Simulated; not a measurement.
Subject: the formation energy of Mg3SnO (anti-perovskite, Pm-3m) from the elements. Reaction: Sn (white tin) + 3 Mg (hcp) + 1/2 O2 (gas) → Mg3SnO (anti-perovskite). Negative: the products are lower in energy. The value is per atom of the solid.

Mg3SnO (anti-perovskite, Pm-3m), 5 atoms in the cell; this is a structure built by hand that this text hasn't matched to a measured one, k-point mesh 12×12×12 on the run's own vectors.
```yaml
crystal:
  lattice:
    - [4.39238, 0.00000, 0.00000]
    - [0.00000, 4.39238, 0.00000]
    - [0.00000, 0.00000, 4.39238]
  atoms:
    - { symbol: Sn, position: [0.00000, 0.00000, 0.00000] }
    - { symbol: O, position: [0.50000, 0.50000, 0.50000] }
    - { symbol: Mg, position: [0.50000, 0.50000, 0.00000] }
    - { symbol: Mg, position: [0.50000, 0.00000, 0.50000] }
    - { symbol: Mg, position: [0.00000, 0.50000, 0.50000] }
```

Sn (white tin, I4₁/amd), 2 atoms in the cell, k-point mesh 22×22×22 on the run's own vectors. Conventional cell: a = 5.946 Å, b = 5.946 Å, c = 3.217 Å, α = 90.00°, β = 90.00°, γ = 90.00°.

Mg (hcp, P6₃/mmc), 2 atoms in the cell, k-point mesh 24×24×12 on the run's own vectors. Conventional cell: a = 3.1952 Å, b = 3.1952 Å, c = 5.1966 Å, α = 90.00°, β = 90.00°, γ = 120.00°.

An isolated O2 molecule (triplet) in a box of 11 × 11 × 13 Å.

Plane-wave PAW calculations with the program, its default PAW set, cutoff 500 eV. The structures are at rest with PBE; other levels are single points on them. Neutral cells; Fermi-Dirac smearing of at most 0.10 eV in the solids, energies taken to zero width. The lattices are those relaxed with PBE, so at other levels the solids can be strained. A dispersion term (D3(BJ), or D4 for r2SCAN) was computed beside these levels and is taken off wherever the name lacks it. No zero-point or thermal terms. The structures are the rest points that the relaxations reached, not proven lowest. The runs are scalar-relativistic, without spin-orbit coupling.

Q: What is the computed value (r2SCAN)?

A: -1.16 eV/atom, for Sn (white tin) + 3 Mg (hcp) + 1/2 O2 (gas) → Mg3SnO (anti-perovskite).
